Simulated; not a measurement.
GaN under load (space group P6_3mc), PBEsol with spin-orbit coupling, rigid bands. Condition of this run: hydrostatic pressure -2 GPa (the target of the relaxation). Band gap 1.80 eV, N_c = 1.75e18 cm⁻³ and N_v = 8.54e19 cm⁻³ at 300 K, conductivity masses along z (a = (3.19, 0.00, 0.00) Å; b = (-1.60, 2.77, 0.00) Å; c = (0.00, 0.00, 5.20) Å) of 0.162 mₑ (electrons) and 1.79 mₑ (holes). Take k_BT = 0.02585 eV.

### Question
Find the intrinsic carrier density and the intrinsic Fermi level.

### Answer
n_i = √(N_c N_v) exp(−E_g/2k_BT) = 1.22e19 × exp(−34.81) = 9.3e3 cm⁻³. The level lies (k_BT/2) ln(N_v/N_c) = 50 meV from mid-gap (positive towards the conduction band). Each 0.1 eV added to the gap lowers n_i by a factor of 6.9. PBEsol puts the gap of GaN far below the measured one, so the real n_i is many orders of magnitude lower than this.

### Question
What thermal injection velocity √(2k_BT/πm) limits a ballistic channel along the direction named?

### Answer
1.34e7 cm/s for electrons and 4.02e6 cm/s for holes, a ratio of √(m_h/m_e) = 3.32, for dilute carriers.

### Question
A film of it is 3 nm thick, with its normal along the direction named. Estimate the confinement energies in an infinite well.

### Answer
ħ²π²/(2m t²) = 0.376 eV·nm²/(m/mₑ × t²) gives 258 meV for electrons and 23.3 meV for holes, so the computed gap would widen to about 2.08 eV. Finite barriers and nonparabolic bands lower this, and with several valleys or bands the heaviest mass along the normal sets the lowest level, not this average.

Rigid bands with the computed gap; masses take one relaxation time for all states.
